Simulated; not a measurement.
# AlN, pressure series

Start from AlN in the zinc blende structure (space group F-43m, No. 216; a = 4.3777 Å).

Cell and atoms are relaxed at each pressure.

Method: PBEsol (PAW; 420 eV plane waves; no spin-orbit coupling).

| P (GPa) | V (Å³/atom) |
|---|---|
| -2.00 | 10.594 |
| -1.00 | 10.540 |
| 0.90 | 10.440 |
| 2.10 | 10.380 |
| 4.50 | 10.263 |
| 9.00 | 10.061 |
| 22.50 | 9.548 |
| 30.00 | 9.310 |

Problem. Fit a third-order Birch–Murnaghan equation of state.

Solution. Least squares on P(V) = (3B₀/2)[(V₀/V)^(7/3) − (V₀/V)^(5/3)]·[1 + (3/4)(B₀′ − 4)((V₀/V)^(2/3) − 1)] gives V₀ = 10.49 Å³/atom, B₀ = 200 GPa and B₀′ = 3.8.

Between the base and pressure 22.5 GPa the gap moves from 3.19 eV to 3.23 eV, a mean slope of 1.7 meV/GPa.

Load acts through the strain it causes; cell and atoms are relaxed under it. No phonon test of stability was made. Tetrahedral semiconductors of this kind turn to denser phases somewhere between about 1 and 50 GPa; those were not computed, so compressed cells here can lie past the real transition. This is not the structure that AlN has at room temperature and ambient pressure.
